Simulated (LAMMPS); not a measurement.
Size series of C (diamond structure), shape wire, axis or normal [110], heated in steps at 6.0e+12 K/s, fast enough to overshoot.

Computed with classical MD, pair style gw, file SiC.gw; code LAMMPS.

```tsv
atoms	melting temperature
440	about 2220 K (steps of 120 K)
1240	about 2340 K (steps of 120 K)
2610	about 2460 K (steps of 120 K)
```

Caution: the potential SiC.gw is made for SiC, not for the elements.

Caution: at ambient pressure real C sublimes or decomposes before or as it melts, so this liquid is the model's.

Caution: in nature this polymorph isn't the stable one over the whole range of temperature at this pressure, and short runs keep a crystal in its starting form.
